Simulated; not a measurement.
**YN: response to strain**

Base system: YN in the rock salt structure (space group Fm-3m, No. 225).

```
YN
1.0
    0.00000     2.45292     2.45292
    2.45292     0.00000     2.45292
    2.45292     2.45292     0.00000
Y N
1 1
Direct
  0.00000   0.00000   0.00000
  0.50000   0.50000   0.50000
```

Cartesian axes are those of the cell as printed.

Strains are applied to the cell and any free atomic positions relax.

Calculations: PBE (PAW; 420 eV plane waves; scalar-relativistic without spin-orbit coupling).

Candidates:
(a) uniaxial strain ε_zz = −1.00 %
(b) uniaxial strain ε_zz = −3.00 %
(c) uniaxial strain ε_zz = +0.50 %
(d) uniaxial strain ε_zz = +3.00 %

Notes on the quantities. energy relative to the base: free energy F.

### Question
Order them by energy relative to the base, lowest first.

### Answer
(c) uniaxial strain ε_zz = +0.50 % (+0.4 meV/atom), (a) uniaxial strain ε_zz = −1.00 % (+1.5 meV/atom), (d) uniaxial strain ε_zz = +3.00 % (+11 meV/atom), (b) uniaxial strain ε_zz = −3.00 % (+15 meV/atom)

A case with no gap was solved on a k-mesh chosen for an insulator, which is coarse for it. Stability against distortions was not tested. All final runs are without spin polarisation.
